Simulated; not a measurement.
**P: alloy series**

The parent structure is P in the black-P type structure (space group Cmce, No. 64; a = 3.3022 Å, b = 10.6908 Å, c = 4.4667 Å; layered, stacked along the Cartesian y axis).

The other end (x = 1) is As (space group Cmce, No. 64; a model cell; layered, stacked along the Cartesian y axis): 23.53 Å³/atom, gap zero; this end may not be an ambient phase.

As replaces a fraction x of P; each row is one arrangement (x, atoms in the cell, starting space group or random), fully relaxed.

Calculations: plane-wave PAW DFT at the r2SCAN+rVV10 level (unnamed code 500 eV), spin-orbit coupling left out.

Notes on the quantities. mixing energy: to 0.01 eV only: unlike meshes or grids; deviation of the volume from the linear: Vegard-type) interpolation.

```json
[
 {"change": "base", "mixing energy": "–", "deviation of the volume from the linear": "–", "band gap": "zero"},
 {"change": "x(As) = 0.375, 8 atoms, Pm", "mixing energy": "+0.04 eV/atom", "deviation of the volume from the linear": "0.0 %", "band gap": "0.20 eV"},
 {"change": "x(As) = 0.5, 8 atoms, Cm", "mixing energy": "+0.03 eV/atom", "deviation of the volume from the linear": "+0.1 %", "band gap": "0.07 eV"},
 {"change": "x(As) = 0.75, 8 atoms, P1", "mixing energy": "+0.02 eV/atom", "deviation of the volume from the linear": "+0.2 %", "band gap": "zero"}
]
```

Each cell is one ordered arrangement of few atoms, which overstates ordering effects compared with a random alloy. No phonon test of stability was made. All final runs are without spin polarisation. Gaps under 0.05 eV, about the width of the smearing, are given as zero. This is not the structure that As has at room temperature and ambient pressure. A zero or small gap of As3P5, P, AsP and As3P can be the functional's error rather than a property of the material.
